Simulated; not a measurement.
A periodic model of amorphous Zr20O40:

```
CELL_PARAMETERS angstrom
      8.88945     0.33581    -0.39875
      0.33581     9.22987     0.31344
     -0.39875     0.31344     8.83991
ATOMIC_POSITIONS crystal
  Zr 0.45264 0.27062 0.06234
  Zr 0.27634 0.63499 0.02758
  Zr 0.49055 0.54210 0.37384
  Zr 0.77297 0.79922 0.35692
  Zr 0.71953 0.36070 0.73151
  Zr 0.94271 0.06227 0.65294
  Zr 0.32482 0.05739 0.76155
  Zr 0.66597 0.92413 0.93958
  Zr 0.11627 0.80098 0.47591
  Zr 0.07859 0.29558 0.94720
  Zr 0.40421 0.89100 0.24056
  Zr 0.92533 0.44009 0.44521
  Zr 0.25800 0.48656 0.68273
  Zr 0.21960 0.20887 0.34585
  Zr 0.53192 0.69260 0.68183
  Zr 0.93043 0.64935 0.82527
  Zr 0.57564 0.18625 0.45243
  Zr 0.71237 0.48591 0.08658
  Zr 0.03224 0.93234 0.03314
  Zr 0.85702 0.14158 0.23673
  O  0.28643 0.28034 0.82753
  O  0.13943 0.50462 0.88843
  O  0.32158 0.66442 0.53743
  O  0.94610 0.30942 0.68914
  O  0.15603 0.38915 0.48839
  O  0.08865 0.09042 0.85686
  O  0.50113 0.46653 0.63182
  O  0.70039 0.58662 0.29230
  O  0.42150 0.11382 0.25145
  O  0.48515 0.08128 0.95140
  O  0.88554 0.88422 0.83710
  O  0.16390 0.93765 0.65400
  O  0.65317 0.27194 0.20050
  O  0.94426 0.90533 0.24378
  O  0.47671 0.50575 0.11638
  O  0.90968 0.37441 0.23147
  O  0.75507 0.59281 0.66270
  O  0.50942 0.89669 0.75317
  O  0.32436 0.68191 0.25404
  O  0.60167 0.36456 0.91754
  O  0.07437 0.14015 0.14303
  O  0.81429 0.07376 0.01813
  O  0.70719 0.14067 0.67807
  O  0.37612 0.13721 0.55804
  O  0.00168 0.15710 0.44277
  O  0.37755 0.63506 0.83275
  O  0.27818 0.87116 0.02947
  O  0.90289 0.87201 0.54358
  O  0.04607 0.70917 0.03184
  O  0.40939 0.35029 0.36792
  O  0.70414 0.68561 0.93399
  O  0.23910 0.33840 0.12319
  O  0.62073 0.86372 0.15618
  O  0.71649 0.03539 0.37721
  O  0.70603 0.36128 0.48086
  O  0.07107 0.63679 0.65293
  O  0.87469 0.43544 0.92681
  O  0.55514 0.77733 0.44522
  O  0.23436 0.95628 0.36250
  O  0.96448 0.64964 0.38069
```

Methods: PBE, scalar-relativistic without spin-orbit coupling; r2SCAN, scalar-relativistic without spin-orbit coupling; HSE06, scalar-relativistic without spin-orbit coupling. Neutral PBE cell, relaxed at the zone centre; sampling for pressure and energy: a 2×2×2 Γ-centred mesh; Fermi-Dirac width 0.02 eV; no spin polarisation. Exact exchange is cut at the faces of this 9 Å cell, which leaves hybrid gaps a finite-size error.

It comes from a melt-quench run on a machine-learned potential (CHGNet), relaxed afterwards by DFT. O atoms were pushed apart during the dynamics, to hinder bonds among them. The hot cell started wider than the set density and was brought back towards it in steps. It is the lowest in DFT energy of 2 quenches. It is a model cell: composition and starting density were chosen by hand, and all elements were melted together. No dispersion term was used. The quench was far faster than any real one, so the model tends to hold more defects than a real film. Values belong to this one cell and scatter from quench to quench. Volume and shape were free in the relaxation.

Q: Give the pressure, the energy against reference phases and the spacing of the highest filled and lowest empty levels.

A: 
The pressure on a 2×2×2 Γ-centred mesh is 0.9 kbar, the largest force and stress component on that mesh (the relaxation ran on the zone centre alone) comes out as 0.12 eV/Å and 0.1 GPa and the energy relative to monoclinic ZrO2 (lowest mix at this level among the phases computed, not always the ambient ones) is 0.150 eV/atom. The level gap on a 2×2×2 Γ-centred mesh (PBE) is 3.39 eV. The level gap at the zone centre (PBE) is 3.55 eV and the level gap at the zone centre (r2SCAN) is 4.01 eV. The level gap at the zone centre (HSE06) is 5.08 eV and the distance between the nearest levels spread over more than a fifth of the atoms or a third of the atoms of their main element (six at least) (PBE, zone centre) is 3.76 eV.

Q: At PBE and the zone centre, how localised are the states just below and above the Fermi level (participation number: the atoms over which a state spreads)?

A: The highest filled state is spread over 11.3 atoms' worth, largest on O56, with weights by element (charge in smoothed Voronoi cells) O 0.93, Zr 0.07. The lowest empty state is spread over 13.1 atoms' worth, largest on Zr15, with weights by element (charge in smoothed Voronoi cells) Zr 0.65, O 0.35.

At PBE the highest filled state falls just short of a spread over a fifth of the atoms, and the lowest empty state lies just above it. So neither is sharply localised, and a cell this small can't settle whether the filled edge is a band tail.

Neighbours within Zr-Zr 3.41 Å, Zr-O 2.70 Å, O-O 1.58 Å count as bonded. Two cations that share two anions don't count as bonded, nor two that share one unless they lie closer than Zr-Zr 3.32 Å.
